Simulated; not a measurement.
## Effect of ↑↓↑↓ start, q = (1/2, 0, 1/2), 12 atoms on NiS2

Start from NiS2 (space group Pnnm, No. 58; a = 4.523 Å, b = 5.488 Å, c = 3.481 Å; non-magnetic; a cell from a computed database, its experimental status unchecked).

Now apply this change: the moments start antiparallel in the pattern ↑↓↑↓ in a 12-atom cell (cell doubled with q = (1/2, 0, 1/2) in the reciprocal basis of the base), and the cell is relaxed again.

All numbers come from PBEsol, scalar-relativistic without spin-orbit coupling. Settings: 9×7×11 k-points, 0.05 eV Fermi–Dirac smearing, for the changed cell.

```json
[
 {"quantity": "volume per atom", "base": "14.40 Å³", "changed": "14.40 Å³", "shift": "0.00 Å³"},
 {"quantity": "shortest interatomic distance", "base": "2.099 Å", "changed": "2.097 Å", "shift": "-0.002 Å"},
 {"quantity": "energy relative to the base (σ→0) (to 0.01 eV only: unlike meshes or grids)", "base": "0.00 eV/atom", "changed": "0.00 eV/atom", "shift": "0.00 eV/atom"},
 {"quantity": "band gap", "base": "zero", "changed": "zero", "shift": "–"}
]
```

Cost of the whole job for the changed cell (relaxation, final SCF and bands): roughly 20 core-minutes.

Whether these cells are dynamically stable was not tested. Starting moments died away, wholly or in part, for ↑↓↑↓ start, q = (1/2, 0, 1/2), 12 atoms and the base; another magnetic solution may exist. All final runs are without spin polarisation.
